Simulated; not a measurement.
Run on the (100) slab of MgSn (cut from a parent of space group no. 123; 8 atoms in the cell): self-consistent single point.

Method of the run: PBEsol, harder PAW files (source: dft) made with PBE (plane waves).

```yaml
crystal:
  lattice:
    - [3.33196, 0.00000, 0.00000]
    - [0.00000, 4.22862, 0.00000]
    - [0.00000, 0.00000, 21.66180]
  atoms:
    - { symbol: Mg, position: [0.00000, 0.00000, 0.30773] }
    - { symbol: Mg, position: [0.00000, 0.00000, 0.46154] }
    - { symbol: Mg, position: [0.00000, 0.00000, 0.61536] }
    - { symbol: Mg, position: [0.00000, 0.00000, 0.76918] }
    - { symbol: Sn, position: [0.50000, 0.50000, 0.23082] }
    - { symbol: Sn, position: [0.50000, 0.50000, 0.38464] }
    - { symbol: Sn, position: [0.50000, 0.50000, 0.53846] }
    - { symbol: Sn, position: [0.50000, 0.50000, 0.69227] }
```

Reference input (self-consistent single point, DFT, PBEsol, plane waves, PAW files made with PBE): kpoints.mp_grid.grid = 8 6 1; hamiltonian.xc = pbesol; hamiltonian.pseudopotentials = {kind: paw} (the program's default PAW files); scf.occupations.method = methfessel_paxton; scf.occupations.width = 0.136 eV; efield.axis = 3; efield.dipole_correction = true. This run's input differs from it in these lines:

```diff
@@ -21,4 +21,4 @@
   pseudopotentials:
-    paw: { folder: ./paw }
     kind: paw
+    source: dft
 efield:
```

The program printed (abridged):

```
SCF iter   1: F=—  HF=-46252.242504 eV  |F-HF|=—  |Δ(HF+E_count)|=         —  Δρ=1.61e-2  dr2=5.47e0  ethr=3.10e-3  p=-0.001 e·Å  D=-6.88e-4 V/Å  ΔV_dip=0.01 eV  dr2_dipole=2.24e0  V_vac-E_F(+/−)=5.10/5.08 eV  ⟨swp⟩=8.6  Hψ=6128  notcnv=0  defer=1
all-band conjugate gradients solve this SCF's bands
efield: sawtooth ramp at fractional position 0.9500 (placed from the atoms, in the widest stretch of the axis that holds none …
   [... lines left out ...]
WARN: efield: at this solve's end the planar-averaged density reaches 1.05e-3 e/Å³ inside the ramp window [0.9038, 0.0962] (bound 1e-5 e/Å³) …
SCF 1 converged in 11 iterations: F = -46251.410178 eV  dr2 = 2.31e-8
Stability not checked (fill_not_monotonic)
Free energy (F): -46251.410178 eV
Internal energy: -46251.403923 eV  (E = F + TS)
E sigma→0 (E₀):  -46251.408614 eV
Entropy (-TS):   -0.006255 eV (-0.782 meV/atom)
Fermi energy:    5.039082 eV
Dipole field:    D = 0.030646 V/Å  (p = 0.051690 e·Å, saw-weighted, corrected)
Work function:   Φ+ = withheld (plateau slope 1.0e-1 eV/Å)   Φ− = withheld (plateau slope 6.7e-2 eV/Å)
Levels:          The Fermi level and band energies are counted from a zero that moves with the ramp; work functions are not
   [... lines left out ...]
  atom   2  Mg    -0.00000000    -0.00000000    -0.07128842
  atom   3  Mg    -0.00000000    -0.00000000     0.00668806
  atom   4  Mg     0.00000000    -0.00000000    -0.31286415
  atom   5  Sn    -0.00000000     0.00000000     0.51413882
  atom   6  Sn     0.00000000    -0.00000000    -0.21801182
  atom   7  Sn    -0.00000000     0.00000000     0.10125658
  atom   8  Sn    -0.00000000    -0.00000000     0.12560155
```

The run converged in 11 iterations. Against the reference run the largest force stays at 0.514 eV/Å. The full log also holds: “WARN basis.ecutwfc = 640 eV, the default”.

The starting cell comes from a database of computed structures (which also holds hypothetical and non-ambient phases and stackings), without a prior relaxation at this level. The slab is cut from that crystal, and its faces are unrelaxed.

Cost on one core of a shared machine: roughly 80 s.

Keys are those of the program.
